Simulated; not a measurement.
Worked sum: formation energy of Ti3CNO (P3m1) from the elements

We look at the formation energy of Ti3CNO (P3m1) from the elements. Reaction: C (graphite) + 3 Ti (hcp) + 1/2 O2 (gas) + 1/2 N2 (gas) → Ti3CNO (P3m1). A negative value means that the right-hand side lies lower. The value is per atom of the solid.

Ti3CNO (P3m1), 6 atoms in the cell; this is a structure built by hand that this text hasn't matched to a measured one; metallic (partly filled levels) with PBE; spin state with PBE: run without spin. Conventional cell: a = 3.0104 Å, b = 3.0104 Å, c = 7.3755 Å, α = 90.00°, β = 90.00°, γ = 120.00°.

The program with PAW potentials; structures come from PBE+D3(BJ) relaxations, nuclei static, no net charge. The program runs with its default PAW set. Other levels take these structures. The lattices are those relaxed with PBE+D3(BJ), so at other levels the solids can be strained, which adds to the spread.

Total energies of the cells in eV, at zero smearing width. They compare only within one column; the weights balance every element.

```
cell           atoms  weight    r2SCAN+D4         RPBE
-------------  -----  ------  -----------  -----------
Ti3CNO (P3m1)      6      +4  -8727.68337  -8726.31176
C (graphite)       4      −1  -1006.96431  -1008.87576
Ti (hcp)           2      −6  -5008.85099  -5007.99807
O2 (gas)           2      −2  -1131.96199  -1133.88935
N2 (gas)           2      −2   -769.62015   -771.50821
```

r2SCAN+D4: 4 × (-8727.68337) − (-1006.96431) − 6 × (-5008.85099) − 2 × (-1131.96199) − 2 × (-769.62015) = -47.499 eV; dividing by 24 atoms gives -1.98 eV/atom.

RPBE: 4 × (-8726.31176) − (-1008.87576) − 6 × (-5007.99807) − 2 × (-1133.88935) − 2 × (-771.50821) = -37.588 eV; dividing by 24 atoms gives -1.57 eV/atom.

What follows from the r2SCAN+D4 value: A formula unit of Ti3CNO has 6 atoms, so it forms with -1.9791 × 6 = -11.875 eV, or -1145.8 kJ/mol at 96.485 kJ/mol per eV.
